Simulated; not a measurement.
Start of a relaxation of fcc Al (1 1 0) on zinc-blende GaP (1 1 0) (film strained to the substrate, started from cuts of the bulks and a machine-learned relaxation; slabs Ga8P8 and Al16, which can lie off the formulas), prepared with a machine-learned potential:

```xyz
32
Lattice="3.8942 0.0000 -0.0205 3.8942 5.5073 0.1104 1.1475 0.2207 28.5911" Properties=species:S:1:pos:R:3 pbc="T T T"
Ga     2.7528     0.2668     3.1661
Ga     4.6273     3.0940     1.3085
Ga     2.8338     0.1583     7.0394
Ga     4.7558     2.9708     5.1527
Ga     2.8527     0.0063    10.9221
Ga     4.7937     2.8398     9.0286
Ga     2.8743    -0.1076    14.7924
Ga     4.8050     2.6638    12.8715
P      2.6880     1.7065     1.2512
P      4.6985     4.4258     3.2282
P      2.8064     1.5994     5.1274
P      4.7798     4.2879     7.1318
P      2.8464     1.4629     9.0288
P      4.7994     4.1436    11.0190
P      2.8585     1.3215    12.9319
P      4.8157     4.0076    14.8451
Al     7.0101     4.2528    18.4421
Al     3.1431     1.5287    18.5169
Al     5.1009     5.7650    17.1322
Al     5.0317     2.9125    16.9650
Al     3.1545     1.3097    21.5038
Al     7.0725     4.0786    21.5831
Al     5.1071     2.8170    20.0248
Al     5.0756     5.5364    20.0694
Al     7.1322     3.9006    24.6850
Al     3.2188     1.1640    24.6017
Al     5.1517     5.3408    23.2007
Al     5.1196     2.5915    23.0685
Al     3.3366     1.0335    27.6627
Al     7.1538     3.8529    27.6604
Al     5.2263     2.4610    26.1972
Al     5.2076     5.2400    26.2440
```

These are PBE (plane waves to 420 eV, PAW) values and carry that method's errors. Spin–orbit coupling is left out; the runs are not spin-polarised. Its k-point mesh 10×6×1, Fermi–Dirac width 0.05 eV.

Held fixed: cell quantities a, b, gamma; free forces relaxed under 0.04 eV/Å.

What does it relax into, and how much energy is released?

The energy falls by 0.371 eV, and the end has space group P1.

```xyz
32
Lattice="3.8943 -0.0008 0.0115 3.8943 5.5061 0.1568 1.3818 0.2975 28.5074" Properties=species:S:1:pos:R:3 pbc="T T T"
Ga     2.8204     0.0170     3.1327
Ga     4.7957     2.9061     1.2312
Ga     2.8178    -0.0752     7.0163
Ga     4.7696     2.7242     5.1479
Ga     2.8061    -0.1838    10.9064
Ga     4.7587     2.6263     9.0370
Ga     2.7818    -0.2064    14.8372
Ga     4.7480     2.5100    12.9184
P      2.8467     1.4609     1.2426
P      4.7652     4.1657     3.2480
P      2.8221     1.3534     5.1069
P      4.7648     4.0558     7.1290
P      2.8116     1.2505     8.9995
P      4.7532     3.9515    11.0213
P      2.8040     1.1520    12.8844
P      4.7285     3.8507    14.8912
Al     7.3518     4.4987    18.6209
Al     3.4591     1.7675    18.5471
Al     5.4781     5.9450    17.2342
Al     5.3209     3.1259    17.0973
Al     3.4355     1.6266    21.5530
Al     7.3482     4.3917    21.6206
Al     5.4045     3.0629    20.1439
Al     5.3892     5.8271    20.1952
Al     7.3278     4.2336    24.5759
Al     3.4254     1.4968    24.4566
Al     5.3700     5.6761    23.1390
Al     5.3919     2.9410    23.0645
Al     3.5241     1.3050    27.5020
Al     7.2486     4.1212    27.5272
Al     5.3489     2.7754    26.0779
Al     5.3882     5.5500    26.1118
```
